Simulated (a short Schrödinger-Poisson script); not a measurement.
Stack: MOS inversion layer, ZrO2 on p-type Si(110), at 300 K.

| layer | material | thickness (nm) | Na (cm⁻³) |
|---|---|---|---|
| 1 | ZrO2 | 7.6 | - |
| 2 | Si | 1400 | 9.4e16 |

Constants are typed, rounded textbook-type inputs, not results; the design itself was drawn at random and stands for no fabricated device. ZrO2: permittivity 25, conduction-band edge (eV) 1.45, gap (eV) 5.7, electron mass (mₑ) 0.3. Si: permittivity 11.7, conduction-band edge (eV) 0, gap (eV) 1.124, Nv at 300 K (cm⁻³) 3.1e19.

Channel valleys (confinement mass, in-plane density-of-states mass, number): Δ4 0.315, 0.324, 4; Δ2 0.19, 0.417, 2. At the gate the conduction-band edge of layer 1 lies 1.79 eV − eVg above the Fermi level of the channel; the field vanishes at the back. Gaps are held at their typed values at every temperature. Mesh 0.03 nm at interfaces.

From a short Schrödinger-Poisson script (our own, NumPy): 1D Poisson equation in equilibrium, electrons classical, Boltzmann, parabolic valleys, classical holes, full ionisation, no traps, pinning or gate leakage.

The same stack at other levels of the model or other numerical settings:

```csv
run,sheet density of all electrons at Vg = 1.1 V (cm⁻²),sheet density of all electrons at Vg = 0.5 V (cm⁻²),capacitance at Vg = 1.1 V (μF/cm²),centroid of the channel electrons at Vg = 1.1 V (nm),rough cost against the base
base,1.14e13,1.92e12,2.70,0.57,about 1
"electrons treated as classical, Fermi-Dirac",1.07e13,1.88e12,2.48,0.78,5
"electrons treated as quantum, Hartree",8.03e12,1.15e12,2.03,2.13,30
mesh six times as coarse,1.11e13,1.88e12,2.62,0.66,0.6
```

The classical rows ignore confinement, and Boltzmann statistics overrate the density once the band edge passes the Fermi level.
